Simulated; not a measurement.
Here is the system:

```xyz
4
Lattice="-1.7721 1.7721 3.4774 1.7721 -1.7721 3.4774 1.7721 1.7721 -3.4774" Properties=species:S:1:pos:R:3 pbc="T T T"
Ni     0.0000     0.0000     0.0000
Cu     0.0000     0.0000     3.4774
Cu     1.7721     0.0000     1.7387
Ni     0.0000     1.7721     1.7387
```

Spin-polarised, with starting moments of sign Ni+ Cu0 Cu0 Ni+.

Computed with Kohn–Sham DFT with the r2SCAN functional, run with PAW and 500 eV plane waves, scalar-relativistic without spin-orbit coupling. k-mesh 18×18×18 (Γ-centred); smearing 0.05 eV (Fermi–Dirac).

Question: Estimate the band gap.

Answer: Zero.

Question: Estimate the largest site moment.

Answer: 0.52 μB.

Other magnetic orders, which the real material may have, were not ruled out. These are small ordered cells, not random alloys; other orderings at the same x differ. Stability against distortions was not tested. The cell was made from Cu by this change: x(Ni) = 0.5, 4 atoms, I4_1/amd.
